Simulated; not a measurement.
Consider Re in the hcp (Mg type) structure (space group P6_3/mmc, No. 194; a = 2.776 Å, c = 4.481 Å; relaxed with 0.1 eV smearing). Axes: x lies along a and z along c of the hexagonal cell.

All numbers come from PBE (PAW, spin-orbit coupling left out).

It is then changed as follows: uniaxial strain ε_xx = +1.50 %, all other strain components held at zero; the atoms relax in the strained cell.

### Question
Estimate the effect on the stress.

### Answer
The stress (xx, yy, zz, yz, xz, xy; compression positive) amounts to (-8.3, -3.9, -3.3, 0.0, 0.0, 0.0) GPa.

### Question
Estimate the effect on the energy relative to the base.

### Answer
The energy increases by 6.0 meV/atom.

Stability against distortions was not tested. All final runs are without spin polarisation.
